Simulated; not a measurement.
Starting geometry of a relaxation of a model of amorphous Ge$_{12}$Sb$_{12}$Te$_{30}$Ni$_{3}$, as a machine-learned potential (CHGNet) left it. It is a model cell: composition and starting density were chosen by hand, and all elements were melted together.

```
CELL_PARAMETERS angstrom
     12.12978     0.00000     0.00000
      0.00000    12.12978     0.00000
      0.00000     0.00000    12.12978
ATOMIC_POSITIONS crystal
  Ge 0.01767 0.70281 0.16230
  Ge 0.13373 0.54098 0.93007
  Ge 0.15418 0.93859 0.72563
  Ge 0.20397 0.55787 0.27447
  Ge 0.46120 0.38571 0.52290
  Ge 0.25045 0.11766 0.44581
  Ge 0.87871 0.42433 0.61159
  Ge 0.63356 0.38947 0.25171
  Ge 0.23088 0.60113 0.61330
  Ge 0.87261 0.13461 0.39138
  Ge 0.41507 0.34743 0.86205
  Ge 0.52018 0.11417 0.95727
  Sb 0.83507 0.90705 0.07460
  Sb 0.01568 0.31752 0.31566
  Sb 0.42792 0.68394 0.69765
  Sb 0.72423 0.23546 0.67240
  Sb 0.32380 0.31293 0.08674
  Sb 0.94451 0.67274 0.40612
  Sb 0.10208 0.16533 0.83627
  Sb 0.71639 0.92102 0.31174
  Sb 0.39788 0.82242 0.39572
  Sb 0.68965 0.75181 0.58244
  Sb 0.05967 0.92804 0.31153
  Sb 0.68786 0.54323 0.92463
  Te 0.36958 0.19968 0.60843
  Te 0.92154 0.62406 0.97206
  Te 0.16486 0.81029 0.50183
  Te 0.09208 0.42008 0.51927
  Te 0.43715 0.51344 0.00751
  Te 0.22420 0.41037 0.76283
  Te 0.81643 0.13094 0.16907
  Te 0.52374 0.61364 0.46409
  Te 0.35652 0.68920 0.19166
  Te 0.31819 0.05406 0.86581
  Te 0.18041 0.84997 0.11430
  Te 0.22489 0.73041 0.82230
  Te 0.34268 0.37934 0.31012
  Te 0.82775 0.47841 0.31102
  Te 0.90383 0.64285 0.64988
  Te 0.06257 0.12199 0.59773
  Te 0.97353 0.95964 0.87713
  Te 0.41160 0.04675 0.31500
  Te 0.70056 0.72657 0.18041
  Te 0.58066 0.43059 0.72452
  Te 0.68731 0.33100 0.04593
  Te 0.81315 0.96044 0.53628
  Te 0.48446 0.90058 0.60515
  Te 0.67553 0.05472 0.81346
  Te 0.14411 0.10138 0.17313
  Te 0.64625 0.24803 0.43624
  Te 0.62781 0.75657 0.82818
  Te 0.91002 0.32546 0.80832
  Te 0.55455 0.96280 0.11138
  Te 0.09160 0.38601 0.09242
  Ni 0.88850 0.81456 0.25582
  Ni 0.14014 0.61037 0.44523
  Ni 0.06902 0.12769 0.37629
```

These are PBE-D3(BJ), scalar-relativistic without spin-orbit coupling, PAW (unnamed code default set, large-core Te) (plane waves to 420 eV) values and carry that method's errors. Sampling: one k-point at (1/4, 1/4, 1/4); Fermi-Dirac width 0.01 eV; collinear spin, started from moments on atoms; no Hubbard U, moments started parallel, and no other order was tried (the moments died out). The cell may change its volume and shape.

Bonds are counted up to Ge-Ge 2.85 Å, Ge-Sb 3.11 Å, Ge-Te 3.08 Å, Ge-Ni 2.68 Å, Sb-Sb 3.30 Å, Sb-Te 3.34 Å, Sb-Ni 2.89 Å, Te-Te 3.31 Å, Te-Ni 2.88 Å, Ni-Ni 2.73 Å.

Task: What does the relaxation do?

Result: The energy falls by 169 meV/atom in 86 steps, and the largest force component goes from 1.00 to 0.025 eV/Å. The run converged. The volume changes by -9.9 %, to 1607.4 Å³ (the energy change holds a step of up to some meV/atom where a fresh plane-wave basis is taken at the new cell). Stress components of up to 0.0 GPa stay. Mean coordination at one set of cut-offs (metal atoms count anions alone where O, N, F or Cl are present): Ge 4.00 to 3.75, Sb 4.92 to 4.83, Te 3.27 to 3.17, Ni 5.67 to 6.00.

Task: Which 6 atoms move most, and how (Å, apart from the cell's own change and a common shift)?

Result: 
| atom | dx | dy | dz |
|---|---|---|---|
| Te54 | -1.15 | 1.56 | 0.82 |
| Ge12 | 0.45 | 1.48 | 1.25 |
| Sb17 | -0.74 | -1.64 | -0.64 |
| Te40 | 1.32 | -1.24 | -0.54 |
| Ge3 | -0.98 | -1.25 | -0.75 |
| Ge10 | 0.75 | 0.20 | 1.46 |
